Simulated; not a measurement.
Unnamed-code run on VIr3 (P4mm, 4 atoms in the cell): self-consistent single point.

Method of the run: LDA (PW92), default PAW files made with PBE (plane waves; the unnamed code).

The change in words: lattice scaled by 0.98; basis.ecutrho_ratio: default → 2. Reference geometry:
```yaml
crystal:
  lattice:
    - [3.79774, 0.00000, 0.00000]
    - [0.00000, 3.79774, 0.00000]
    - [0.00000, 0.00000, 3.79774]
  atoms:
    - { symbol: V, position: [0.00000, 0.00000, 0.01317] }
    - { symbol: Ir, position: [0.50000, 0.50000, 0.00000] }
    - { symbol: Ir, position: [0.00000, 0.50000, 0.50000] }
    - { symbol: Ir, position: [0.50000, 0.00000, 0.50000] }
```

Reference input (self-consistent single point, DFT, LDA (PW92), plane waves, default PAW files made with PBE): basis.ecutwfc = 420 eV; kpoints.mp_grid.grid = 9 9 9; hamiltonian.xc = lda; hamiltonian.pseudopotentials = {kind: paw} (the program's default PAW files); scf.occupations.method = gaussian; scf.occupations.width = 0.1 eV. This run's input differs from it in these lines:

Unnamed-code input:
```diff
@@ -2,5 +2,5 @@
   lattice:
-    - [3.797736, 0.000000, 0.000000]
-    - [0.000000, 3.797736, 0.000000]
-    - [0.000000, 0.000000, 3.797736]
+    - [3.721781, 0.000000, 0.000000]
+    - [0.000000, 3.721781, 0.000000]
+    - [0.000000, 0.000000, 3.721781]
   atoms:
@@ -12,2 +12,3 @@
   ecutwfc: 420.0
+  ecutrho_ratio: 2
 kpoints:
```

The program printed (abridged):

```
SCF iter   1: F=—  HF=-37852.521387 eV  |F-HF|=—  |Δ(HF+E_count)|=         —  Δρ=1.92e-2  dr2=2.61e-1  ethr=1.77e-3  ⟨swp⟩=5.3  Hψ=9725  notcnv=0
all-band conjugate gradients solve this SCF's bands
preconditioner: auto → Kerker (q_TF=auto, 2.828 Å⁻¹)
SCF iter   2: F=—  HF=-37852.508468 eV  |F-HF|=—  |Δ(HF+E_count)|=   1.29e-2  Δρ=9.94e-3  dr2=7.45e-2  ethr=4.08e-4  ⟨swp⟩=2.0  Hψ=3851  notcnv=0  defer=22
   [... lines left out ...]
SCF iter   4: F=—  HF=-37852.503274 eV  |F-HF|=—  |Δ(HF+E_count)|=   7.34e-6  Δρ=1.44e-4  dr2=1.40e-5  ethr=1.89e-7  ⟨swp⟩=2.1  Hψ=4255  notcnv=0  defer=22
SCF iter   5: F=—  HF=-37852.503274 eV  |F-HF|=—  |Δ(HF+E_count)|=   5.21e-7  Δρ=3.00e-5  dr2=5.71e-7  ethr=2.18e-8  ⟨swp⟩=2.0  Hψ=3988  notcnv=0  defer=22
SCF iter   6: F=—  HF=-37852.503274 eV  |F-HF|=—  |Δ(HF+E_count)|=   1.24e-7  Δρ=1.64e-5  dr2=1.92e-7  ethr=1.56e-10  ⟨swp⟩=8.0  Hψ=11205  notcnv=0
SCF iter   7: F=-37852.503274 eV  HF=-37852.503274 eV  |F-HF|=2.92e-9  |Δ(HF+E_count)|=   2.42e-8  Δρ=2.97e-6  dr2=4.18e-9  ethr=1.56e-10  ⟨swp⟩=4.0  Hψ=8338  notcnv=0
SCF 1 converged in 7 iterations: F = -37852.503274 eV  dr2 = 4.18e-9
Free energy (F): -37852.503274 eV
Internal energy: -37852.493009 eV  (E = F + TS)
E sigma→0 (E₀):  -37852.498142 eV
Entropy (-TS):   -0.010265 eV (-2.566 meV/atom)
Fermi energy:    25.611767 eV
--- Forces (eV/Å), atoms counted from 1 ---
  atom   1  V     -0.00000000     0.00000000    -0.27047561
  atom   2  Ir     0.00000000     0.00000000     0.15128707
  atom   3  Ir    -0.00000000     0.00000000     0.05959088
  atom   4  Ir     0.00000000     0.00000000     0.05959088
--- Stress (GPa, compression-positive) ---
       16.709999       0.000000       0.000000
        0.000000      16.709999       0.000000
        0.000000       0.000000      16.873413
  P = ⅓ Tr σ = 16.7645 GPa (167.645 kbar)
  The stress holds the Pulay correction, which leaves out the density cutoff's part. Without it, at fixed plane waves, as pw.x and ABINIT print it …
settings of this run that can trade accuracy for cost: basis.ecutrho_ratio < 4. Do not mix this run's numbers with those of runs without the same settings …
```

The run converged in 7 iterations. Against the reference run the free energy rises by 21.2 meV/atom, the pressure goes from -6.96 to 16.76 GPa and the largest force goes from 0.141 to 0.270 eV/Å. These differences hold both changes at once, the compression and the lower density cutoff, and the two runs alone can't separate them. The full log also holds: “WARN basis.ecutrho_ratio = 2 (ecutrho = 840 eV) is below the records' recommended cutoff”.

The starting cell comes from a database of computed structures (which also holds hypothetical and non-ambient phases and stackings), without a prior relaxation at this level. Its lattice was rescaled by up to half a per cent. One atom was moved a little off its site on purpose. For this run, on top of that: lattice scaled by 0.98. Spin polarisation is off. The unnamed code's pressure includes its estimate of the finite-basis (Pulay) stress. The density cutoff lies below the one recommended for these files.
